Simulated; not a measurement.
A periodic model of amorphous Sr₁₈Ti₁₈O₅₄:

```
CELL_PARAMETERS angstrom
     11.05800     0.00000     0.00000
      0.00000    11.05800     0.00000
      0.00000     0.00000    11.05800
ATOMIC_POSITIONS crystal
  Sr 0.72571 0.18772 0.13355
  Sr 0.64220 0.57792 0.17531
  Sr 0.79198 0.80759 0.36569
  Sr 0.49214 0.59016 0.71570
  Sr 0.50392 0.02516 0.88454
  Sr 0.30814 0.13484 0.58719
  Sr 0.97953 0.29503 0.66545
  Sr 0.52581 0.90923 0.22451
  Sr 0.32870 0.53764 0.10821
  Sr 0.02706 0.38503 0.08610
  Sr 0.00306 0.70849 0.02395
  Sr 0.76931 0.13999 0.45740
  Sr 0.00387 0.95319 0.57482
  Sr 0.55957 0.91061 0.55045
  Sr 0.79429 0.54533 0.85598
  Sr 0.19857 0.43428 0.47222
  Sr 0.07107 0.05977 0.96818
  Sr 0.31758 0.18657 0.17851
  Ti 0.23436 0.76604 0.74708
  Ti 0.27020 0.28991 0.87632
  Ti 0.82133 0.11870 0.83078
  Ti 0.03848 0.92615 0.23959
  Ti 0.09406 0.66508 0.31178
  Ti 0.14052 0.51798 0.79728
  Ti 0.93576 0.61448 0.55677
  Ti 0.70239 0.44968 0.52769
  Ti 0.53229 0.35376 0.91739
  Ti 0.30583 0.85496 0.03119
  Ti 0.50573 0.34324 0.37019
  Ti 0.60116 0.25032 0.68785
  Ti 0.85704 0.43648 0.32920
  Ti 0.44919 0.62352 0.40839
  Ti 0.05156 0.18956 0.32849
  Ti 0.76231 0.82073 0.74703
  Ti 0.27875 0.82802 0.46550
  Ti 0.76624 0.88753 0.03599
  O  0.97342 0.76123 0.24070
  O  0.64655 0.00268 0.06425
  O  0.52504 0.10897 0.66756
  O  0.20845 0.87696 0.61501
  O  0.79005 0.58580 0.45727
  O  0.33659 0.83786 0.86079
  O  0.37439 0.99707 0.07093
  O  0.96869 0.08028 0.76668
  O  0.18056 0.35190 0.73916
  O  0.91149 0.94567 0.09546
  O  0.14884 0.30959 0.28159
  O  0.74582 0.97170 0.85365
  O  0.25190 0.48374 0.91387
  O  0.84787 0.67809 0.68668
  O  0.68801 0.41407 0.33548
  O  0.40380 0.31026 0.00817
  O  0.47134 0.35633 0.76308
  O  0.87616 0.19778 0.96520
  O  0.36440 0.95961 0.43315
  O  0.00933 0.52980 0.38244
  O  0.90171 0.26486 0.28298
  O  0.55988 0.71567 0.34131
  O  0.04422 0.51189 0.63489
  O  0.60631 0.29106 0.52100
  O  0.00231 0.74429 0.49355
  O  0.16855 0.24806 0.99648
  O  0.71480 0.78306 0.14969
  O  0.26228 0.64590 0.38825
  O  0.68957 0.44754 0.69095
  O  0.84797 0.36472 0.50432
  O  0.85168 0.49304 0.17533
  O  0.76634 0.20037 0.68971
  O  0.16017 0.84837 0.33663
  O  0.80964 0.76138 0.91660
  O  0.14607 0.86965 0.07052
  O  0.44559 0.48845 0.28822
  O  0.52934 0.23645 0.25197
  O  0.39200 0.74347 0.10954
  O  0.66097 0.98302 0.37507
  O  0.94714 0.99913 0.35703
  O  0.63240 0.22543 0.88771
  O  0.12854 0.58810 0.17140
  O  0.36735 0.29203 0.44127
  O  0.08169 0.17891 0.49449
  O  0.10386 0.72050 0.82438
  O  0.30544 0.14469 0.81429
  O  0.60802 0.78061 0.73483
  O  0.11515 0.08118 0.21092
  O  0.00315 0.49882 0.89409
  O  0.27372 0.61318 0.70550
  O  0.41033 0.74120 0.53670
  O  0.59697 0.49624 0.96696
  O  0.52978 0.51943 0.50991
  O  0.78845 0.91104 0.60888
```

Methods: PBE, scalar-relativistic without spin-orbit coupling; r2SCAN, scalar-relativistic without spin-orbit coupling; HSE06, scalar-relativistic without spin-orbit coupling. Neutral PBE cell, which sets geometry, pressure and energy: sampling: a 2×2×2 Γ-centred mesh; Fermi-Dirac width 0.02 eV; no spin polarisation. Exact exchange is cut at the faces of this 11 Å cell, which leaves hybrid gaps a finite-size error.

It comes from a melt-quench run on a machine-learned potential (CHGNet), relaxed afterwards by DFT. O atoms were pushed apart during the dynamics, to hinder bonds among them. The hot cell started wider than the set density and was brought back towards it in steps. It is the lowest in DFT energy of 4 quenches. It is a model cell: composition and starting density were chosen by hand, and all elements were melted together. No dispersion term was used. A short ab initio anneal came between quench and relaxation. The quench was far faster than any real one, so the model tends to hold more defects than a real film. Values belong to this one cell and scatter from quench to quench. The volume was free in the relaxation, at fixed shape.

Task: Give the pressure, the energy against reference phases and the spacing of the highest filled and lowest empty levels.

Result: 
| Property | Value |
|---|---|
| Pressure on a 2×2×2 Γ-centred mesh | 0.05 GPa |
| Largest force and stress component on that mesh (the relaxation ran on the zone centre alone) | 0.03 eV/Å and 1.8 GPa |
| Energy relative to tetragonal SrTiO3 (lowest mix at this level among the phases computed, not always the ambient ones) | 0.130 eV/atom |
| Gap between localised states on a 2×2×2 Γ-centred mesh (PBE) | 2.61 eV |
| Gap between localised states at the zone centre (PBE) | 2.62 eV |
| Gap between localised states at the zone centre (r2SCAN) | 2.88 eV |
| Gap between localised states at the zone centre (HSE06) | 4.11 eV |
| Distance between the nearest levels spread over more than a fifth of the atoms or a third of the atoms of their main element (six at least) (PBE, zone centre) | 3.45 eV |

Task: At PBE and the zone centre, how localised are the states just below and above the Fermi level (participation number: the atoms over which a state spreads)?

Result: The highest filled state is spread over 1.6 atoms' worth, largest on O75, with weights by element (charge in smoothed Voronoi cells) O 0.90, Sr 0.09, Ti 0.02. The lowest empty state is spread over 5.1 atoms' worth, largest on Ti30, with weights by element (charge in smoothed Voronoi cells) Ti 0.75, O 0.23, Sr 0.02.

At PBE the levels at both edges of the gap are localised (band-tail or defect states), and the nearest spread-out levels lie 3.4 eV apart at the zone centre.

Bonds are counted up to Sr-Sr 4.18 Å, Sr-Ti 3.65 Å, Sr-O 3.06 Å, Ti-Ti 3.12 Å, Ti-O 2.58 Å, O-O 1.58 Å. Two cations that share two anions don't count as bonded, nor two that share one unless they lie closer than Sr-Sr 4.07 Å, Sr-Ti 3.55 Å, Ti-Ti 3.04 Å.
